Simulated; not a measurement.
**How the smallest direct gap on the k points sampled of ZrO₂ (model structure, started from the tetragonal ZrO2 type, P4₂/nmc, No. 137, 6 atoms in the cell; like a known high-temperature phase) moves with the method**

No measured value is used here.

```json
[
 {"level (code)": "LDA", "value (eV)": "4.11", "cell (Å³/atom)": "10.78"},
 {"level (code)": "PBEsol", "value (eV)": "4.12", "cell (Å³/atom)": "11.09"},
 {"level (code)": "r²SCAN", "value (eV)": "4.71", "cell (Å³/atom)": "11.30"}
]
```

At these levels the smallest gap is indirect and lower: LDA 3.99, PBEsol 4.00, r²SCAN 4.61 eV. Computed values are for a static lattice. Spin–orbit coupling is included only where a level's name says +SOC; with heavier elements it mostly lowers gaps and can invert bands.  Each level is taken at its own relaxed cell. Cutoffs differ between the levels. The program's density-functional and Hartree–Fock values are scalar-relativistic unless marked +SOC, with PAW data made under PBE.

A model structure was made by putting elements into a prototype or built by hand; here it ended with the formula and space group of a phase in our tables.

The program is a quantum-chemistry and plane-wave code.
